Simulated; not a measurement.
**Energy of HfSi (space group No. 109) less that of HfSi (space group No. 62), by level of theory**

The No. 109 crystal is hypothetical: HfSi placed in the NbAs structure type. No measured value is used here.

| level (code) | value (meV/atom) |
|---|---|
| PBE | 561 |
| PBEsol | 612 |
| PBE-D3(BJ) | 625 |

Density-functional levels without +SOC have no spin–orbit coupling. Each level is taken at its own relaxed cell. The program's density-functional and Hartree–Fock values are scalar-relativistic unless marked +SOC, with PAW data made under PBE.

The program is a first-principles code.
